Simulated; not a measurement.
The reference is MgS in the rock salt structure (space group Fm-3m, No. 225).

```yaml
crystal:
  lattice:
    - [0.00000, 2.61485, 2.61485]
    - [2.61485, 0.00000, 2.61485]
    - [2.61485, 2.61485, 0.00000]
  atoms:
    - { symbol: S, position: [0.00000, 0.00000, 0.00000] }
    - { symbol: Mg, position: [0.50000, 0.50000, 0.50000] }
```

Cartesian axes are those of the cell as printed.

All numbers come from DFT with PBE, PAW potentials and a 420 eV plane-wave cutoff, without spin-orbit coupling.

Strains are applied to the cell and any free atomic positions relax; under stress the whole cell relaxes.

One change was made to it. Results:

The electron mass becomes 0.52 mₑ along k, 0.30 mₑ across (at X) (base: 0.52 mₑ along k, 0.29 mₑ across (at X)); the energy grows by 0.5 meV/atom; the shortest interatomic distance shrinks by 0.021 Å (2.615 Å → 2.594 Å); the band gap shrinks by 0.02 eV to 2.74 eV.

Question: Name the change that was made.
(A) uniaxial stress, 3 GPa tension along z
(B) uniaxial strain ε_xx = −0.79 %
(C) isotropic strain −0.35 %

Answer: B, uniaxial strain ε_xx = −0.79 %. For comparison, the band gap in the other runs: isotropic strain −0.35 % gives 2.78 eV; uniaxial stress, 3 GPa tension along z gives 2.58 eV.

Masses are band curvatures over ±0.01 Å⁻¹ around the edge. Along k means along the line from Γ to the band edge. Beyond what the load breaks, stability against distortions was not tested.
